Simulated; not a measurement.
How the cohesive energy of Rh2Ge (Pnma, No. 62, 12 atoms in the cell; start COD 9009208) moves with the method

No measured value is used here.

| level (code) | value (eV/atom) | cell (Å³/atom) |
|---|---|---|
| LDA | 7.08 | 13.40 |
| PBE | 5.51 | 14.25 |
| PBEsol | 6.33 | 13.69 |
| PBE-D3(BJ) | [?] | 13.80 |
| r²SCAN | [?] | 13.91 |
| r²SCAN+rVV10 | 5.71 | 13.77 |

**Question.** What belongs in the gaps?

**Answer.** 
- PBE-D3(BJ), value (eV/atom): 6.09
- r²SCAN, value (eV/atom): 5.38

Free atoms are spin-polarised, in the lowest state found; at levels without +SOC their spin–orbit coupling is left out.  LDA, PBE, PBEsol, PBE-D3(BJ), r²SCAN, r²SCAN+rVV10: the relaxation could not lower the start's symmetry, so the cell can be a saddle point above a distorted one. Each level is taken at its own relaxed cell. Cutoffs differ between the levels. The program's density-functional and Hartree–Fock values are scalar-relativistic unless marked +SOC, with PAW data made under PBE.
